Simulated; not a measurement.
Bader charge (e) of the atoms of the slab's upper half, from the top down, for a constructed model of the (0001) surface of hcp Co, ferromagnetic, a pseudomorphic layer of Fe in the host's stacking (bottom of the slab: a bare face, its two planes held).

The numbers are results of PBE (plane waves to 420 eV, PAW), not measurements.

Slab: 7 atoms, 12.4 Å thick at the start with caps and adatoms (thin: gaps and levels are the slab's own); k 17x17x1, smearing 0.1 eV, dipole-corrected; 2 atoms held, the rest relaxed; held to the start's symmetry, so lower structures may exist; spin-polarised, ending with about 12.5 μB a cell; orders that need a larger cell were not tried, no spin-orbit, no U. In PBE it is, or lies within 0.01 eV a 1x1 cell of, the lowest of the 2 structures of its composition computed so far; subsurface sites and larger cells were not tried.

```tsv
atom	depth (Å)	Bader charge (e)
Fe7	0.00	0.03
Co6	2.10	-0.03
Co5	4.10	0.00
Co4	6.13	0.00
```
